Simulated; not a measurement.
Base system: ZnTe in the zinc blende structure (space group F-43m, No. 216).

```yaml
crystal:
  lattice:
    - [0.00000, 3.05735, 3.05735]
    - [3.05735, 0.00000, 3.05735]
    - [3.05735, 3.05735, 0.00000]
  atoms:
    - { symbol: Te, position: [0.75000, 0.75000, 0.75000] }
    - { symbol: Zn, position: [0.00000, 0.00000, 0.00000] }
```

Cartesian axes are those of the cell as printed.

All numbers come from r2SCAN, no SOC, earlier PAW set.

Before the change:

| Property | Value |
|---|---|
| Shortest interatomic distance | 2.648 Å |
| Electron mass | 0.11 mₑ (at Γ) |
| Pressure | 0.01 GPa |
| Band gap | 1.78 eV |

It is then changed as follows: biaxial strain −1.76 %, plane normal [110], relaxed out of plane (Cartesian); in-plane vectors clamped, the third vector and the atoms free.

### Question
What happens to the shortest interatomic distance?

### Answer
The shortest interatomic distance drops by 0.028 Å, from 2.648 Å to 2.620 Å.

### Question
Estimate the effect on the hole mass.

### Answer
The hole mass (principal values) amounts to 0.098, 0.46, 2.2 mₑ (at Γ).

### Question
Predict the new electron mass.

### Answer
The electron mass (principal values) becomes 0.10, 0.12, 0.13 mₑ (at Γ) (base: 0.11 mₑ (at Γ)).

### Question
Predict the new pressure.

### Answer
The pressure (mean of the normal stresses, compression positive) goes up by 1.18 GPa, from 0.01 GPa to 1.19 GPa.

### Question
What does the calculation give for the band gap after the change?

### Answer
The band gap rises by 0.014 eV (1.78 eV → 1.80 eV).

Spin-orbit coupling, missing from the scalar runs, can matter with Te. Effective masses come from finite differences of ±0.01 Å⁻¹. One number stands for values within 4 % of each other. Whether these cells are dynamically stable was not tested.
